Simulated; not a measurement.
Base system: PbTe in the zinc blende structure (space group F-43m, No. 216; a = 7.3355 Å; a hypothetical phase, not in the database extracts checked).

The other end (x = 1) is PbSe in the zinc blende structure (space group F-43m, No. 216; a hypothetical phase, not in the database extracts checked): 41.06 Å³/atom, gap 0.67 eV; this end may not be an ambient phase.

Method: PBE, no spin-orbit coupling.

For the base:

- Shortest interatomic distance: 3.176 Å

Now apply this change: Se replaces 50.0 % of the Te, ordered in a cell of 8 atoms (starting symmetry Pmn2_1) and fully relaxed. The relaxation leaves zinc blende for a much denser structure (33.2 Å³/atom), in which atoms have more than four neighbours.

Tabulated Pauling electronegativity and covalent radius: Te 2.10, 1.38 Å; Se 2.55, 1.20 Å.

Starting cell:

```xyz
8
Lattice="0.0000 -3.5622 -3.5622 -7.1244 0.0000 0.0000 0.0000 7.1244 -7.1244" Properties=species:S:1:pos:R:3 pbc="T T T"
Te    -1.7811     5.3433    -8.9055
Se    -5.3433     1.7811    -8.9055
Se    -1.7811     1.7811    -5.3433
Te    -5.3433    -1.7811    -5.3433
Pb     0.0000     0.0000     0.0000
Pb    -3.5622     3.5622    -7.1244
Pb     0.0000     0.0000    -7.1244
Pb    -3.5622     0.0000    -3.5622
```

Question: How does the energy of the relaxed cell compare with the average of the two zinc blende ends?

Answer: It lies 167 meV/atom lower. This is not a mixing energy within zinc blende, since it includes the energy change from the collapse to another structure.

Question: Estimate the effect on the shortest interatomic distance.

Answer: The shortest interatomic distance shrinks by 0.163 Å to 3.013 Å. It is now a Pb–Se distance in the denser structure, not a zinc blende bond.

Each cell is one ordered arrangement of few atoms, which overstates ordering effects compared with a random alloy. With Pb and Te present, leaving out spin-orbit coupling can change the band edges. No phonon test of stability was made. Under x(Se) = 0.5, 8 atoms, Pmn2_1 the cell changed shape so far that it is another structure.
